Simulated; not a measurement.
Structures of equal composition on the (111)B surface of zinc-blende InP (P plane on top): 2x2 Si adatom at H3; 2x2 Si adatom at T4. The slabs share one bottom face, and each structure is named by its start. These are constructed structures in small cells; real faces may alloy, dewet or reconstruct in larger ones, and not all known structures of the face are among them. Slabs of about 14 Å with all that they carry, Fermi-Dirac smearing of 0.025 eV. Bottom of the slabs: H caps on 3 of the 4 sites of the 2x2 cell. Relaxed from the named starts with such symmetry as they have, on meshes of like density; energies extrapolated to zero smearing; no spin-orbit coupling, no U. Spin-polarised runs, if any, are marked in brackets, and their order is one that fits the cell; the others ran without spin. Where a second, spin-polarised start was run, the lower counts.

Host crystal: zinc-blende InP, with a band gap (PBE, scalar-relativistic without spin-orbit coupling).

Method: r2SCAN, at the PBE geometry (plane waves to 500 eV, PAW), on 3x3x1 k-points of the 2x2 cell. This mesh is too coarse to settle the moment of a metallic slab. Moments are per 2x2 cell.

Question: Put the candidates in order of energy per 1x1 cell, lowest first, for r2SCAN, at the PBE geometry.

Answer: 2x2 Si adatom at H3 (0.000 eV [spin, roughly 0.6 μB a 2x2 cell on this mesh], no gap over 0.04 eV on the mesh), 2x2 Si adatom at T4 (0.103 eV (3 P–Si bonds formed) [spin, 1.0 μB a 2x2 cell], gap 0.42 eV on the mesh)
